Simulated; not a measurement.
Levels about the gap of amorphous Hf17O36C (54 atoms in a cell of 680 Å³, 8.84 g/cm³; zone centre alone, so wide bands show as single levels with stretches between that a denser mesh fills), at the geometry that PBE relaxed, where it gives 0.2 GPa on a denser mesh. The participation number counts the atoms over which a state spreads; weights are charges in smoothed Voronoi cells. The levels come from a single point, so bond lengths are those of that geometry. Method of the levels: PBE, scalar-relativistic without spin-orbit coupling. Sampling: the zone centre alone; Fermi-Dirac width 0.02 eV; no spin polarisation. At PBE the levels at the filled edge of the gap lie mostly on O and are only partly localised: each spreads over several atoms or more, a good share of so small a cell.

It comes from a melt-quench run on a machine-learned potential (CHGNet), relaxed afterwards by DFT. O atoms were pushed apart under 1.9 Å during the dynamics, to hinder bonds among them. The hot cell started wider than the set density and was brought back towards it in steps. It is the lowest in DFT energy of 2 quenches. It is a model cell: composition and starting density were chosen by hand, and all elements were melted together. No dispersion term was used. Its density started from a set value of 8.63 and ended at 8.84 g/cm³. Cooling (nominally 300 K/ps over its main leg) ran many orders faster than in experiment, which tends to leave more defects and strain. A cell of this size samples the disorder only roughly. The volume was free in the relaxation, at fixed shape. Stress components on the final sampling reach 2.2 GPa. Cycles of charging lowered its energy after that relaxation.

```json
[
 {"E - E(highest filled), eV": "-0.37", "filling": "filled", "participation number": "14.3", "largest on": "O, 2 neighbours", "weight O": "0.93", "weight Hf": "0.07", "weight C": "0.00"},
 {"E - E(highest filled), eV": "-0.26", "filling": "filled", "participation number": "20.2", "largest on": "O, 2 neighbours", "weight O": "0.95", "weight Hf": "0.05", "weight C": "0.00"},
 {"E - E(highest filled), eV": "-0.20", "filling": "filled", "participation number": "7.5", "largest on": "O, 3 neighbours", "weight O": "0.95", "weight Hf": "0.05", "weight C": "0.00"},
 {"E - E(highest filled), eV": "-0.17", "filling": "filled", "participation number": "20.1", "largest on": "O, 3 neighbours", "weight O": "0.94", "weight Hf": "0.06", "weight C": "0.00"},
 {"E - E(highest filled), eV": "-0.15", "filling": "filled", "participation number": "11.9", "largest on": "O, 3 neighbours", "weight O": "0.94", "weight Hf": "0.06", "weight C": "0.00"},
 {"E - E(highest filled), eV": "-0.09", "filling": "filled", "participation number": "12.7", "largest on": "O, 3 neighbours", "weight O": "0.95", "weight Hf": "0.05", "weight C": "0.00"},
 {"E - E(highest filled), eV": "0.00", "filling": "filled", "participation number": "10.0", "largest on": "O, 4 neighbours", "weight O": "0.95", "weight Hf": "0.05", "weight C": "0.00"},
 {"E - E(highest filled), eV": "4.02", "filling": "empty", "participation number": "16.6", "largest on": "Hf, 7 neighbours", "weight O": "0.45", "weight Hf": "0.44", "weight C": "0.11"},
 {"E - E(highest filled), eV": "4.20", "filling": "empty", "participation number": "21.4", "largest on": "Hf, 7 neighbours", "weight O": "0.38", "weight Hf": "0.58", "weight C": "0.05"},
 {"E - E(highest filled), eV": "4.38", "filling": "empty", "participation number": "20.1", "largest on": "Hf, 7 neighbours", "weight O": "0.37", "weight Hf": "0.63", "weight C": "0.00"},
 {"E - E(highest filled), eV": "4.41", "filling": "empty", "participation number": "29.4", "largest on": "Hf, 8 neighbours", "weight O": "0.42", "weight Hf": "0.56", "weight C": "0.02"},
 {"E - E(highest filled), eV": "4.59", "filling": "empty", "participation number": "17.7", "largest on": "Hf, 6 neighbours", "weight O": "0.37", "weight Hf": "0.61", "weight C": "0.01"},
 {"E - E(highest filled), eV": "4.62", "filling": "empty", "participation number": "30.1", "largest on": "Hf, 7 neighbours", "weight O": "0.39", "weight Hf": "0.56", "weight C": "0.05"},
 {"E - E(highest filled), eV": "4.65", "filling": "empty", "participation number": "29.3", "largest on": "Hf, 6 neighbours", "weight O": "0.42", "weight Hf": "0.55", "weight C": "0.03"}
]
```

Most localised among these is the filled level at -0.20 eV, still spread over several atoms and largest on an O atom, which has 3 neighbours (Hf 2.06 Å, Hf 2.18 Å, Hf 2.30 Å).
